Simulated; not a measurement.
A bare Al wire along [111], 19 atoms a period, relaxed period 6.602 Å, atoms relaxed at each strain.

| strain | energy (meV a period) | axial force (nN) |
|---|---|---|
| -0.015 | +34.5 | -1.16 |
| +0.015 | +37.1 | +1.11 |

All values below come from PBE (plane waves to 420 eV, PAW). Mesh 1×1×10. No spin polarisation. Periodic along z alone, with about 11 Å of vacuum beside it. An idealised model, cut from the bulk lattice. Only distortions within the start's symmetry and period were free. Buckling under compression is shut out by symmetry and the short period. Energies are free energies at a Fermi–Dirac width of 0.05 eV, from the unstrained cell.

Largest distance between nuclei across the axis 6.4 Å.

Problem. Work out the axial stiffness dF/dε in two ways, and what it means for a modulus.

Solution. From the forces: (+1.11 − (-1.16))/0.030 = 75.7 nN. From the energies: (E₊ + E₋)/(ε² c) = 0.0716 eV/(0.015² × 6.602 Å) = 48.20 eV/Å = 77.2 nN. The two agree to within 3 %. A modulus needs an area, which is a convention at this size: a disc as wide as the nuclei (6.4 Å) gives 235 GPa, one 2.5 Å wider 122 GPa.
